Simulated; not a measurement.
**Ti5Si3: response to strain**

The reference is Ti5Si3 (space group P6_3/mcm, No. 193).

```yaml
crystal:
  lattice:
    - [7.40354, 0.00000, 0.00000]
    - [-3.70177, 6.41165, 0.00000]
    - [0.00000, 0.00000, 5.06894]
  atoms:
    - { symbol: Ti, position: [0.33333, 0.66667, 0.00000] }
    - { symbol: Ti, position: [0.66667, 0.33333, 0.00000] }
    - { symbol: Ti, position: [0.66667, 0.33333, 0.50000] }
    - { symbol: Ti, position: [0.33333, 0.66667, 0.50000] }
    - { symbol: Ti, position: [0.24960, 0.00000, 0.25000] }
    - { symbol: Ti, position: [0.75040, 0.00000, 0.75000] }
    - { symbol: Ti, position: [0.24960, 0.24960, 0.75000] }
    - { symbol: Ti, position: [0.75040, 0.75040, 0.25000] }
    - { symbol: Ti, position: [0.00000, 0.24960, 0.25000] }
    - { symbol: Ti, position: [0.00000, 0.75040, 0.75000] }
    - { symbol: Si, position: [0.60762, 0.00000, 0.25000] }
    - { symbol: Si, position: [0.39238, 0.00000, 0.75000] }
    - { symbol: Si, position: [0.60762, 0.60762, 0.75000] }
    - { symbol: Si, position: [0.39238, 0.39238, 0.25000] }
    - { symbol: Si, position: [0.00000, 0.60762, 0.25000] }
    - { symbol: Si, position: [0.00000, 0.39238, 0.75000] }
```

Cartesian axes are those of the cell as printed.

Strains are applied to the cell and any free atomic positions relax; under biaxial strain the out-of-plane vector relaxes too.

Method: PBEsol, PAW, 420 eV (no SOC).

Notes on the quantities. pressure: mean of the normal stresses, compression positive.

```tsv
case	volume per atom	pressure	space group
base	15.04 Å³	0.0 GPa	P6_3/mcm (No. 193)
biaxial strain −2.74 %, plane normal [001], relaxed out of plane	…	…	P6_3/mcm (No. 193)
isotropic strain −4.05 %	13.28 Å³	24.0 GPa	P6_3/mcm (No. 193)
uniaxial strain ε_yy = −3.47 %	14.52 Å³	…	Cmcm (No. 63)
```

Q: Fill in the withheld entries from the trend.

A: 
- biaxial strain −2.74 %, plane normal [001], relaxed out of plane, volume per atom: 14.40 Å³
- biaxial strain −2.74 %, plane normal [001], relaxed out of plane, pressure: 8.1 GPa
- uniaxial strain ε_yy = −3.47 %, pressure: 6.2 GPa

Without a gap, meshes like the base's 6×6×8 leave anisotropic stresses uncertain by several tenths of a GPa, and small strain energies with them. No phonon test of stability was made. The final runs are not spin-polarised.
